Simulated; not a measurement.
A short convergence ladder for diamond (C, 2 atoms in the cell; R-3m, since one atom is moved off its site)

```xyz
2
Lattice="0.0000 1.7924 1.7924 1.7924 0.0000 1.7924 1.7924 1.7924 0.0000" Properties=species:S:1:pos:R:3 pbc="T T T"
C      0.0289     0.0289     0.0289
C      0.8962     0.8962     0.8962
```

Base method: PBE (plane waves, PAW).

Base settings: basis.ecutwfc = 420 eV; kpoints.mp_grid.grid = 12 12 12; hamiltonian.xc = pbe; hamiltonian.pseudopotentials = {kind: paw} (the program's default PAW files); scf.occupations.method = fermi_dirac; scf.occupations.width = 0.01 eV.

**The width of Fermi-Dirac smearing**

The mesh stays at the base's, so the ladder's end is converged at best in this setting alone.

Only quantities that move along the ladder and can be compared are tabulated.

| scf.occupations.width | free energy less the last step's (meV/atom) | pressure (GPa) | largest difference of a force vector from the last step's (eV/Å) |
|---|---|---|---|
| 1 eV | -29.73 | -1.80 | 0.181 |
| 0.5 eV | -0.65 | -3.74 | 0.012 |
| 0.2 eV | 0.00 | -3.80 | 0.000 |
| 0.1 eV | 0.00 | -3.80 | 0.000 |
| 0.02 eV | 0.00 | -3.80 | 0.000 |

Widest scf.occupations.width that holds the pressure within 0.05 GPa of the last step, with all finer ones: 0.2 eV; the step before is off by 0.06 GPa.

Widest scf.occupations.width that holds the forces within 0.02 eV/Å of the last step, with all finer ones: 0.5 eV; the step before is off by 0.18 eV/Å.

Widest scf.occupations.width that holds the free energy within 5 meV/atom of the last step, with all finer ones: 0.5 eV; the step before is off by 30 meV/atom.

On the base run: the starting cell has typed, rounded lattice constants, without a prior relaxation at this level. Its lattice was rescaled by up to half a per cent. One atom was moved a little off its site on purpose. In the base run, with a pressure of about -4 GPa the cell is away from its equilibrium volume at this level. In the base run, forces exceed 1 eV/Å. The program's pressure includes its estimate of the finite-basis (Pulay) stress.

Keys are those of the program.
